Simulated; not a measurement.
A structure of (Mo,W)N alloy cell Mo3WN4 (WC type start) off equilibrium:

```yaml
crystal:
  lattice:
    - [0.00000, -4.99115, -5.73878]
    - [0.00000, 4.99136, -5.73896]
    - [5.76339, -4.99126, 0.00009]
  atoms:
    - { symbol: Mo, position: [0.87455, 0.12530, 0.75022] }
    - { symbol: Mo, position: [0.75098, 0.24930, 0.49837] }
    - { symbol: Mo, position: [0.50041, 0.99967, 0.50005] }
    - { symbol: Mo, position: [0.87319, 0.62436, 0.25119] }
    - { symbol: Mo, position: [0.62477, 0.37508, 0.24978] }
    - { symbol: Mo, position: [0.37598, 0.12648, 0.25012] }
    - { symbol: W, position: [0.74815, 0.74822, 0.00000] }
    - { symbol: Mo, position: [0.49848, 0.49955, 0.00000] }
    - { symbol: Mo, position: [0.25100, 0.25190, 0.00000] }
    - { symbol: W, position: [0.99967, 0.00324, 0.00000] }
    - { symbol: Mo, position: [0.62610, 0.87636, 0.74988] }
    - { symbol: W, position: [0.37755, 0.62225, 0.74695] }
    - { symbol: Mo, position: [0.12438, 0.37317, 0.74881] }
    - { symbol: Mo, position: [0.24935, 0.75093, 0.50163] }
    - { symbol: Mo, position: [0.00046, 0.49962, 0.49996] }
    - { symbol: W, position: [0.12449, 0.87530, 0.25305] }
    - { symbol: N, position: [0.54085, 0.20817, 0.00000] }
    - { symbol: N, position: [0.41589, 0.33585, 0.74885] }
    - { symbol: N, position: [0.16585, 0.08302, 0.75301] }
    - { symbol: N, position: [0.54014, 0.70782, 0.50344] }
    - { symbol: N, position: [0.29221, 0.45991, 0.50326] }
    - { symbol: N, position: [0.04358, 0.20437, 0.49655] }
    - { symbol: N, position: [0.41701, 0.83362, 0.24766] }
    - { symbol: N, position: [0.16475, 0.58700, 0.25115] }
    - { symbol: N, position: [0.91886, 0.33001, 0.24699] }
    - { symbol: N, position: [0.67164, 0.07698, 0.24368] }
    - { symbol: N, position: [0.28776, 0.95428, 0.00000] }
    - { symbol: N, position: [0.04243, 0.71327, 0.00000] }
    - { symbol: N, position: [0.79075, 0.46240, 0.00000] }
    - { symbol: N, position: [0.91531, 0.83330, 0.75632] }
    - { symbol: N, position: [0.66467, 0.58596, 0.75234] }
    - { symbol: N, position: [0.79547, 0.95665, 0.49674] }
```

The numbers are results of PBE (plane waves to 420 eV, PAW), not measurements. Spin–orbit coupling is left out; the runs are not spin-polarised. Its k-point mesh 5×5×5, Fermi–Dirac width 0.05 eV.

Task: What forces act on the atoms (eV/Å, in the order given), and what is the pressure?

Result: 
```json
[
 {"atom": "Mo1", "Fx": "-0.005", "Fy": "0.023", "Fz": "-0.019"},
 {"atom": "Mo2", "Fx": "-0.011", "Fy": "-0.143", "Fz": "0.020"},
 {"atom": "Mo3", "Fx": "-0.006", "Fy": "0.003", "Fz": "-0.020"},
 {"atom": "Mo4", "Fx": "-0.047", "Fy": "-0.056", "Fz": "0.030"},
 {"atom": "Mo5", "Fx": "0.005", "Fy": "0.023", "Fz": "-0.019"},
 {"atom": "Mo6", "Fx": "-0.076", "Fy": "-0.063", "Fz": "-0.015"},
 {"atom": "W7", "Fx": "0.000", "Fy": "0.080", "Fz": "-0.177"},
 {"atom": "Mo8", "Fx": "0.000", "Fy": "0.019", "Fz": "0.135"},
 {"atom": "Mo9", "Fx": "0.000", "Fy": "0.074", "Fz": "-0.059"},
 {"atom": "W10", "Fx": "0.000", "Fy": "-0.232", "Fz": "0.094"},
 {"atom": "Mo11", "Fx": "0.076", "Fy": "-0.063", "Fz": "-0.015"},
 {"atom": "W12", "Fx": "0.221", "Fy": "0.180", "Fz": "-0.008"},
 {"atom": "Mo13", "Fx": "0.047", "Fy": "-0.056", "Fz": "0.030"},
 {"atom": "Mo14", "Fx": "0.011", "Fy": "-0.143", "Fz": "0.020"},
 {"atom": "Mo15", "Fx": "0.006", "Fy": "0.003", "Fz": "-0.020"},
 {"atom": "W16", "Fx": "-0.221", "Fy": "0.180", "Fz": "-0.008"},
 {"atom": "N17", "Fx": "0.000", "Fy": "0.040", "Fz": "0.012"},
 {"atom": "N18", "Fx": "-0.059", "Fy": "-0.059", "Fz": "-0.076"},
 {"atom": "N19", "Fx": "-0.022", "Fy": "0.088", "Fz": "0.090"},
 {"atom": "N20", "Fx": "-0.053", "Fy": "0.037", "Fz": "0.102"},
 {"atom": "N21", "Fx": "-0.133", "Fy": "0.045", "Fz": "-0.099"},
 {"atom": "N22", "Fx": "0.053", "Fy": "0.037", "Fz": "0.102"},
 {"atom": "N23", "Fx": "0.082", "Fy": "-0.037", "Fz": "-0.056"},
 {"atom": "N24", "Fx": "0.059", "Fy": "-0.059", "Fz": "-0.076"},
 {"atom": "N25", "Fx": "0.022", "Fy": "0.088", "Fz": "0.090"},
 {"atom": "N26", "Fx": "0.053", "Fy": "0.094", "Fz": "0.043"},
 {"atom": "N27", "Fx": "0.000", "Fy": "-0.041", "Fz": "0.337"},
 {"atom": "N28", "Fx": "0.000", "Fy": "-0.104", "Fz": "-0.199"},
 {"atom": "N29", "Fx": "0.000", "Fy": "-0.059", "Fz": "-0.127"},
 {"atom": "N30", "Fx": "-0.053", "Fy": "0.094", "Fz": "0.043"},
 {"atom": "N31", "Fx": "-0.082", "Fy": "-0.037", "Fz": "-0.056"},
 {"atom": "N32", "Fx": "0.133", "Fy": "0.045", "Fz": "-0.099"}
]
```

Pressure: -3.13 GPa.
